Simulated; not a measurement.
Data:

```
CELL_PARAMETERS angstrom
     -0.02036     2.24990     2.24990
      2.24990    -0.02036     2.24990
      2.24990     2.24990    -0.02036
ATOMIC_POSITIONS crystal
  Ga 0.99934 0.99934 0.99934
  N  0.25066 0.25066 0.25066
```

Method: PBE with spin-orbit coupling, rigid bands (plane waves, PAW). Condition of this run: biaxial stress in (111) of -4 GPa (compression positive) (the target of the relaxation). Cell: cell and atoms relaxed with PBEsol, then loaded as said.

Problem. What conductivity effective mass do dilute holes have at 300 K?

Solution. 0.79 mₑ, from the conductivity averaged over directions. The load makes the holes strongly anisotropic: they are lighter along [111] than in the (111) plane.

Problem. What conductivity effective mass do dilute electrons have at 300 K?

Solution. 0.163 mₑ.

Problem. And the band gap?

Solution. 1.60 eV at this level; semilocal functionals usually fall short of the measured gap.

Rigid bands, one relaxation time for all states, no polarons. Geometry: cell and atoms relaxed with PBEsol.

This is zinc-blende GaN, a metastable form, which the load distorts to space group R3m. The form stable at room temperature and pressure is wurtzite (space group No. 186).
